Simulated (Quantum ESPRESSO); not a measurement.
Density of states of CdSe (P6_3mc, 8 atoms in the cell).

```yaml
crystal:
  lattice:
    - [4.36969, 0.00000, 0.00000]
    - [-2.18485, 3.78426, 0.00000]
    - [0.00000, 0.00000, 14.30525]
  atoms:
    - { symbol: Cd, position: [0.00000, 0.00000, 0.00000] }
    - { symbol: Cd, position: [0.00000, 0.00000, 0.50000] }
    - { symbol: Cd, position: [0.66667, 0.33333, 0.75018] }
    - { symbol: Cd, position: [0.33333, 0.66667, 0.25018] }
    - { symbol: Se, position: [0.00000, 0.00000, 0.81216] }
    - { symbol: Se, position: [0.00000, 0.00000, 0.31216] }
    - { symbol: Se, position: [0.66667, 0.33333, 0.56329] }
    - { symbol: Se, position: [0.33333, 0.66667, 0.06329] }
```

Computed with PBE, GBRV 1.5 ultrasoft (PBE) pseudopotentials (plane waves; Quantum ESPRESSO).

SCF settings: ecutwfc = 40 Ry; ecutrho = 200 Ry; occupations = smearing; smearing = gaussian; degauss = 0.019992 Ry; potentials = {Cd: cd_pbe_v1.uspp.F.UPF, Se: se_pbe_v1.uspp.F.UPF}; K_POINTS = automatic 5 5 2 0 0 0; conv_thr = 1e-10 Ry. Keys of the DOS step: nscf.calculation = nscf; nscf.verbosity = high; nscf.occupations = tetrahedra; nscf.nbnd = 46; nscf.startingwfc = random; nscf.diago_thr_init = 1e-06; nscf.diagonalization = cg; nscf.K_POINTS = automatic 10 10 4 0 0 0; dos.x.fildos = dos.dat; dos.x.Emin = -15 eV; dos.x.Emax = 30 eV; dos.x.DeltaE = 0.1 eV.

The starting cell was generated: these elements placed on a structure prototype, without a prior relaxation; it need not be a known phase or ordering of this composition. Its lattice was rescaled by a random factor within 2.5 % of one.

Total DOS (both spins), as means of the tabulated values in each energy bin; the zero is the program's Fermi level or highest filled level, and the curve is cut to this window:

```
E (eV) | states/eV/cell
    -7.75 | ############################## 27.5
    -7.25 | ######### 7.79
    -6.75 |  0.00
    -6.25 |  0.00
    -5.75 |  0.00
    -5.25 |  0.00
    -4.75 |  0.00
    -4.25 | ###### 5.66
    -3.75 | ##### 4.75
    -3.25 | ## 1.87
    -2.75 | ### 2.92
    -2.25 | ######## 7.40
    -1.75 | ########### 9.73
    -1.25 | ########### 10.1
    -0.75 | ##### 4.15
    -0.25 | # 0.56
     0.25 |  0.00
     0.75 |  0.06
     1.25 |  0.21
     1.75 | # 0.56
     2.25 | ## 2.14
```

The gap on the mesh of the DOS step (10 10 4) is 0.50 eV.
